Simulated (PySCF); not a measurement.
PySCF 2.14.0, CCSD(T) (frozen core)/cc-pvdz: Mg(OH)(SH)(OH2)2 ([OH][Mg](<-[OH2])(<-[OH2])[SH]), 11 atoms. The geometry is a generated start, not checked to be a minimum at this level.

```
Quantity                                   Value
-------------------  ---------------------------
task                                     ccsd(t)
method                                        hf
basis                                    cc-pvdz
two-electron scheme  exact four-centre integrals
frozen core                                 true
mol.max_memory                            400 MB
mf.init_guess                    minao (default)
mf.DIIS                          CDIIS (default)
mf.diis_space                        8 (default)
mf.conv_tol                      1e-09 (default)
basis functions                              108
```

Hardware: Arm Neoverse V2, 96 cores on 1 socket, no SMT, 1 L3 cache group.

Run on 32 threads, 1 BLAS thread, it takes 22 s from launch to exit:

```bash
OMP_NUM_THREADS=32 OPENBLAS_NUM_THREADS=1 python -u run.py
```

From its output:

```
[INPUT] num. atoms = 11
[INPUT] num. electrons = 58
number of NR cGTOs = 108
basis = cc-pvdz
method = RHF
initial guess = minao
DIIS = <class 'pyscf.scf.diis.CDIIS'>
diis_space = 8
direct_scf = True
direct_scf_tol = 1e-13
max_memory 400 MB (current use 107 MB)
integrals held in memory: True
CCSD nocc = 16, nmo = 95
diis_space = 6
max_memory 400 MB (current use 337 MB)
...
init E= -825.454689688463
    CPU time for initialize scf      1.48 sec, wall time      0.09 sec
cycle= 1 E= -825.227281571085  delta_E= 0.227  |g|= 0.786  |ddm|= 2.58
    CPU time for cycle= 1      0.10 sec, wall time      0.01 sec
cycle= 2 E= -825.328742001634  delta_E= -0.101  |g|= 0.432  |ddm|= 0.761
    CPU time for cycle= 2      0.11 sec, wall time      0.01 sec
cycle= 3 E= -825.362853921477  delta_E= -0.0341  |g|= 0.061  |ddm|= 0.278
    CPU time for cycle= 3      0.11 sec, wall time      0.01 sec
cycle= 4 E= -825.364090403568  delta_E= -0.00124  |g|= 0.0159  |ddm|= 0.0667
    CPU time for cycle= 4      0.11 sec, wall time      0.01 sec
cycle= 5 E= -825.364200509558  delta_E= -0.00011  |g|= 0.00556  |ddm|= 0.0237
    CPU time for cycle= 5      0.11 sec, wall time      0.01 sec
cycle= 6 E= -825.36421244394  delta_E= -1.19e-05  |g|= 0.0015  |ddm|= 0.00714
    CPU time for cycle= 6      0.11 sec, wall time      0.01 sec
cycle= 7 E= -825.364214178293  delta_E= -1.73e-06  |g|= 0.00038  |ddm|= 0.0036
    CPU time for cycle= 7      0.11 sec, wall time      0.01 sec
cycle= 8 E= -825.364214295461  delta_E= -1.17e-07  |g|= 0.000104  |ddm|= 0.000977
    CPU time for cycle= 8      0.11 sec, wall time      0.01 sec
cycle= 9 E= -825.364214304502  delta_E= -9.04e-09  |g|= 2.15e-05  |ddm|= 0.00029
    CPU time for cycle= 9      0.11 sec, wall time      0.01 sec
...
    CPU time for CCSD iter     13.37 sec, wall time      1.18 sec
cycle = 5  E_corr(CCSD) = -0.809545163164659  dE = -2.13837848e-06  norm(t1,t2) = 0.00107344
    CPU time for CCSD iter     13.26 sec, wall time      1.19 sec
cycle = 6  E_corr(CCSD) = -0.809445064654595  dE = 0.00010009851  norm(t1,t2) = 0.000463561
    CPU time for CCSD iter     12.81 sec, wall time      1.18 sec
cycle = 7  E_corr(CCSD) = -0.809434328275327  dE = 1.07363793e-05  norm(t1,t2) = 0.000135782
    CPU time for CCSD iter     13.06 sec, wall time      1.18 sec
cycle = 8  E_corr(CCSD) = -0.809439182845308  dE = -4.85456998e-06  norm(t1,t2) = 5.8334e-05
    CPU time for CCSD iter     13.23 sec, wall time      1.21 sec
cycle = 9  E_corr(CCSD) = -0.809441978889807  dE = -2.7960445e-06  norm(t1,t2) = 2.82525e-05
    CPU time for CCSD iter     13.05 sec, wall time      1.20 sec
cycle = 10  E_corr(CCSD) = -0.809441655423599  dE = 3.23466208e-07  norm(t1,t2) = 1.01613e-05
    CPU time for CCSD iter     12.91 sec, wall time      1.18 sec
cycle = 11  E_corr(CCSD) = -0.809441730581827  dE = -7.51582273e-08  norm(t1,t2) = 4.40258e-06
    CPU time for CCSD iter     13.14 sec, wall time      1.19 sec
    CPU time for CCSD    144.92 sec, wall time     13.12 sec
CCSD converged
CCSD converged: True
wall of the CCSD part: 14.095 s
    CPU time for CCSD(T)     50.26 sec, wall time      7.50 sec
wall of the (T) part: 7.516 s
wall after the SCF: 21.610 s
```

Each time is the median wall time of two to five repeats, run one at a time on the otherwise empty machine; start-up is included. Processes are pinned to neighbouring cores unless said otherwise. Build: PyPI wheel: OpenMP (GNU), a bundled serial OpenBLAS 0.3.3 under its C layer, NumPy's threaded OpenBLAS held to generic ARMv8 kernels, libcint, Libxc. Other compilers and libraries give other times. Scratch files lie in a memory file system.

Problem. Read the timing block: which change would cut the largest part, on the same cores and with the result kept within 1.0 meV/atom in energy?

Solution. The largest part is the CCSD iterations, 59 % of the time from launch to exit. It holds 11 iterations of about 1.2 s. One change that relieves it (others may too): going from mol.max_memory = 400 MB to mol.max_memory = 32000 MB, one of the fastest among the values tried that keep the result: 22 s to 12 s (1.8× as fast). The largest move is in the CCSD iterations: 13 s to 3.6 s. These two results differ by: energy equal as printed. Others tried: mol.max_memory = 4000 MB (13 s); mol.max_memory = 1500 MB (14 s); mol.max_memory = 700 MB (15 s). 6 planned settings were not run, for want of time.
